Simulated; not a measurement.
Subject: the energy of one form of Si over another. The value is E(A) − E(B), in meV per atom.

A: Si (Fd-3m), 34 atoms in the cell; this is a structure built by hand that this text hasn't matched to a measured one, k-point mesh 4×4×4 on the run's own vectors.
```
Si
1.0
    0.00000     7.37182     7.37182
    7.37182     0.00000     7.37182
    7.37182     7.37182     0.00000
Si
34
Direct
  0.25000   0.25000   0.25000
  0.00000   0.00000   0.00000
  0.90795   0.90795   0.90795
  0.34205   0.34205   0.34205
  0.90795   0.90795   0.27616
  0.97384   0.34205   0.34205
  0.27616   0.90795   0.90795
  0.34205   0.97384   0.34205
  0.90795   0.27616   0.90795
  0.34205   0.34205   0.97384
  0.75455   0.13047   0.36043
  0.36043   0.75455   0.13047
  0.13047   0.36043   0.75455
  0.49545   0.88957   0.11953
  0.88957   0.11953   0.49545
  0.11953   0.49545   0.88957
  0.75455   0.36043   0.13047
  0.75455   0.13047   0.75455
  0.75455   0.75455   0.36043
  0.88957   0.49545   0.49545
  0.11953   0.88957   0.49545
  0.49545   0.11953   0.49545
  0.36043   0.75455   0.75455
  0.13047   0.75455   0.36043
  0.75455   0.75455   0.13047
  0.49545   0.11953   0.88957
  0.49545   0.49545   0.11953
  0.49545   0.88957   0.49545
  0.13047   0.75455   0.75455
  0.75455   0.36043   0.75455
  0.36043   0.13047   0.75455
  0.11953   0.49545   0.49545
  0.49545   0.49545   0.88957
  0.88957   0.49545   0.11953
```

B: Si (diamond, Fd-3m), 2 atoms in the cell, k-point mesh 10×10×10 on the run's own vectors.
```xyz
2
Lattice="0.0000 2.7349 2.7349 2.7349 0.0000 2.7349 2.7349 2.7349 0.0000" Properties=species:S:1:pos:R:3 pbc="T T T"
Si     4.1023     4.1023     4.1023
Si     2.7349     2.7349     2.7349
```

Plane-wave PAW calculations with the program, its PAW set soft_1, cutoff 420 eV, 500 eV for r2SCAN. The structures are at rest with PBE; other levels are single points on them. HSE06 runs on coarser k-point meshes, mended by the PBE difference between the two meshes. Neutral cells; Fermi-Dirac smearing of at most 0.05 eV in the solids, energies taken to zero width. The lattices are those relaxed with PBE, so at other levels the solids can be strained, which adds to the spread. Larger cells are relaxed from a start prepared with the learned potential CHGNet, on a coarser mesh till forces fall under 0.03 eV/Å, which some starts already meet. A dispersion term (D3(BJ), or D4 for r2SCAN) was computed beside these levels and is taken off wherever the name lacks it. Space groups of crystals are read within 0.01 Å. Static lattices, no vibrational contributions. No structure search was made; lower ones may exist. No phonons were computed, so the higher form may be unstable once its symmetry is let go.

### Question
Give the value at the level HSE06.

### Answer
65 meV/atom for A less B, so Si (diamond, Fd-3m) (B) lies lower.

### Question
What do the other levels give, and how wide is the spread?

### Answer
```json
[
 {"Functional": "PBE", "value (meV/atom)": "51", "less HSE06": "-14"},
 {"Functional": "r2SCAN", "value (meV/atom)": "81", "less HSE06": "16"}
]
```

The levels shown span 30 meV/atom, from PBE (51) to r2SCAN (81).
